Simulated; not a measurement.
Consider a periodic stack without vacuum, hcp Hf (0 0 1) on 4H silicon carbide (0 0 1) (film strained to the substrate, started from cuts of the bulks and a machine-learned relaxation; slabs Si8C8 and Hf4, which can lie off the formulas): substrate slab Si8C8, film Hf4, surface cells [[0, 1], [-1, 0]] and [[0, -1], [1, 0]], film strained by -3.5 and -3.5 %, outermost planes C/Si and Hf/Hf as cut, which need not be the usual terminations and can put a slab off its formula. Its start:

```
CELL_PARAMETERS angstrom
      3.09409     0.00000    -0.00263
      1.54704     2.67956    -0.04168
     -1.44416    -1.57512    30.10226
ATOMIC_POSITIONS crystal
  Si 0.06007 0.92678 0.05111
  Si 0.06494 0.07101 0.21904
  Si 0.39581 0.33234 0.13502
  Si 0.74346 0.79104 0.30305
  C  0.06087 0.98142 0.11286
  C  0.07431 0.10948 0.28177
  C  0.39650 0.38786 0.19761
  C  0.72465 0.57330 0.02534
  Si 0.09404 0.16704 0.38689
  Si 0.12210 0.27860 0.55440
  Si 0.44311 0.54890 0.47085
  Si 0.80048 0.00405 0.63766
  C  0.10724 0.20053 0.44997
  C  0.13193 0.32328 0.61827
  C  0.45288 0.59747 0.53455
  C  0.75770 0.82016 0.36600
  Hf 0.13335 0.39409 0.70707
  Hf 0.47898 0.85226 0.79524
  Hf 0.07957 0.73480 0.88383
  Hf 0.38744 0.19909 0.97390
```

The start was prepared with a machine-learned potential, and the result is one local minimum, with the in-plane cell held and forces under 0.04 eV/Å; the film can end far from its bulk form.

Computed with PBE (plane waves to 420 eV, PAW). Spin–orbit coupling is left out; the runs are not spin-polarised; PBE gaps are too small against experiment. Its k-point mesh 12×12×1, Fermi–Dirac width 0.05 eV.

**Question.** Predict the relaxed interface.

**Answer.** 
- interface area: 8.3 Å²
- period: 30.01 Å
- heights between the nearest atoms of the two slabs at the two interfaces: 2.17 and 1.71 Å
- Hf–Si contacts across the interfaces within 1.22 times the sum of covalent radii: 6, mean 2.88 Å
- C–Hf contacts across the interfaces within 1.22 times the sum of covalent radii: 4, mean 2.56 Å
- estimate of the barrier: withheld, since the two interfaces are unlike
- slope of the mean potential energy in the substrate: +4.3 MV/cm × e
